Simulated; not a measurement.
Take GaCuSe$_{2}$ in the chalcopyrite structure (space group I-42d, No. 122; a = 5.570 Å, c = 11.075 Å) as the base.

Levels (PAW, earlier PAW set): PBEsol (420 eV, no spin-orbit coupling); r2SCAN (500 eV, scalar-relativistic without spin-orbit coupling).

The geometry is relaxed with PBEsol.

| Property | Result |
|---|---|
| PBEsol band gap | 0.12 eV |
| PBEsol pressure | 0.00 GPa |
| PBEsol width of the top valence band | 1.02 eV |

Question: How does going to r2SCAN change the band gap, pressure and width of the top valence band?

Answer: The band gap rises by 0.46 eV to 0.58 eV; the pressure goes from zero to 1.01 GPa; the width of the top valence band drops by 0.036 eV, from 1.02 eV to 0.99 eV.

Single points use the geometry relaxed with PBEsol. Their cutoffs differ, which shifts pressures a little. Whether these cells are dynamically stable was not tested. The final runs are not spin-polarised. A zero or small gap of GaCuSe2 can be the functional's error rather than a property of the material.
